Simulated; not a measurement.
# (Si,Ge) alloys, diamond start, 32-atom cells

Cells and atoms relaxed. Order is of the mixed sites (0 random, negative unlike neighbours favoured); cells of high symmetry are ordered arrangements. Sheared cells and those that changed their type are left out. Enthalpies are against end members in the diamond type.

All values below come from PBE (plane waves to 420 eV, PAW). Scalar-relativistic, without spin–orbit coupling; PBE gaps are too small against experiment.

| site fractions | space group | order in the first shell | volume (Å³/atom) | mixing enthalpy (meV a site of the first mixed sublattice) | PBE gap (eV) |
|---|---|---|---|---|---|
| (1) Si 0.250, Ge 0.750 | P1 | 0.00 | 22.86 | 13 | 0.31 |
| (2) Si 0.250, Ge 0.750 | P1 | 0.00 | 22.87 | 13 | 0.25 |
| (3) Si 0.375, Ge 0.625 | P1 | 0.00 | 22.41 | 16 | 0.39 |
| (4) Si 0.500, Ge 0.500 | P1 | 0.00 | 21.98 | 16 | 0.56 |
| (5) Si 0.500, Ge 0.500 | P1 | +0.31 | 21.98 | 15 | 0.53 |
| (6) Si 0.500, Ge 0.500 | Fmm2 | -0.62 | 21.95 | 22 | 0.55 |
| (7) Si 0.500, Ge 0.500 | P1 | -0.12 | 21.97 | 18 | 0.47 |
| (8) Si 0.625, Ge 0.375 | P1 | 0.00 | 21.57 | 15 | 0.57 |
| (9) Si 0.625, Ge 0.375 | P1 | +0.33 | 21.58 | 14 | 0.55 |
| (10) Si 0.625, Ge 0.375 | Cm | -0.53 | 21.56 | 19 | 0.59 |
| (11) Si 0.625, Ge 0.375 | P1 | +0.13 | 21.57 | 15 | 0.48 |
| (12) Si 0.750, Ge 0.250 | P1 | 0.00 | 21.18 | 12 | 0.58 |
| (13) Si 0.781, Ge 0.219 | P1 | -0.01 | 21.08 | 11 | 0.58 |
| (14) Si 0.875, Ge 0.125 | P1 | 0.00 | 20.81 | ___ | 0.59 |

Problem. Complete the blanks.

Solution. 
- (14) Si 0.875, Ge 0.125, mixing enthalpy (meV a site of the first mixed sublattice): 7
